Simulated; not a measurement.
```xyz
24
Lattice="4.2569 0.0000 0.0000 0.0000 4.2569 0.0000 0.0000 0.0000 38.2022" Properties=species:S:1:pos:R:3 pbc="T T T"
Ga     0.0000     0.0000    -0.0759
Sb     2.1284     0.0000     1.5192
Ga     2.1284     2.1284     3.1059
Sb     0.0000     2.1284     4.6992
Ga     0.0000     0.0000     6.2903
Sb     2.1284     0.0000     7.8829
Ga     2.1284     2.1284     9.4758
Sb     0.0000     2.1284    11.0678
Ga     0.0000     0.0000    12.6628
Sb     2.1284     0.0000    14.2537
Ga     2.1284     2.1284    15.8532
Sb     0.0000     2.1284    17.4264
In     0.0000     0.0000    19.2590
As     2.1284     0.0000    20.8422
In     2.1284     2.1284    22.4402
As     0.0000     2.1284    24.0258
In     0.0000     0.0000    25.6188
As     2.1284     0.0000    27.2053
In     2.1284     2.1284    28.7962
As     0.0000     2.1284    30.3837
In     0.0000     0.0000    31.9733
As     2.1284     0.0000    33.5623
In     2.1284     2.1284    35.1491
As     0.0000     2.1284    36.7534
```

Values marked by level come from PBE (plane waves to 420 eV, PAW); r2SCAN (plane waves to 500 eV, PAW). Geometries and values that name no level are of the first. Spin–orbit coupling is left out; with elements this heavy it can move edges by tenths of an eV. Its k-point mesh 7×7×1, Fermi–Dirac width 0.01 eV.

Problem. This cell holds two materials in layers. Name them, and give its gap.

Solution. A (001) superlattice of 6 double layers of GaSb and 6 of InAs (both in the zinc blende type), in-plane lattice that of InP strained by +1 %; the cell holds Ga6Sb6In6As6; its two interfaces are unlike, and offsets are their mean.
The strain of bulk GaSb held on this lattice, in plane and along the normal is -3.14 %, then +2.54 % and the strain of bulk InAs held on this lattice, in plane and along the normal is -2.70 %, then +2.75 %. The PBE gap of the superlattice over the mesh and listed points off it is under 0.05 eV. The r2SCAN gap of the superlattice over the mesh and listed points off it is under 0.05 eV.
